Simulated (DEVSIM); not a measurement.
Device: Cr/Ta2O5/n-Ge capacitor, at 300 K.

| layer (left to right) | material | thickness (nm) | Nd (cm⁻³) |
|---|---|---|---|
| 1 | Ta2O5 | 2.90 | - |
| 2 | Ge | 7200 | 6.9e15 |

Metal gate on the left, work function 4.5 eV. Fixed charge at the semiconductor interface -6.3e10 cm⁻² (in units of +e); interface traps 1.4e12 cm⁻² eV⁻¹, uniform in energy, neutral level at 0.3 of the gap above the valence band.

This is a model device: material constants are rounded textbook-type values typed into the input, and sizes, dopings and lifetimes were drawn at random. Values at 300 K.

| parameter | Ta2O5 | Ge |
|---|---|---|
| gap (eV) | 4.4 | 0.664 |
| affinity (eV) | 3.3 | 4 |
| permittivity | 24 | 16 |
| Nc (cm⁻³) | - | 1.04e19 |
| Nv (cm⁻³) | - | 6e18 |

Simulated with DEVSIM: 1D Poisson equation in equilibrium, Boltzmann statistics, complete ionisation; no quantum confinement or tunnelling. Metal contacts follow the ideal Schottky-Mott rule: no Fermi-level pinning, no interface dipoles.

The interface trap density was swept, all else fixed.

```tsv
interface trap density (cm^-2 eV^-1)	minimum of the low-frequency capacitance (μF/cm²)
0	0.0667
1e10	0.0683
1e11	0.0824
3e11	0.114
1e12	0.220
1.4e12	0.280
2e12	0.368
```

From the first row to the last the minimum of the low-frequency capacitance goes from 0.0667 to 0.368.
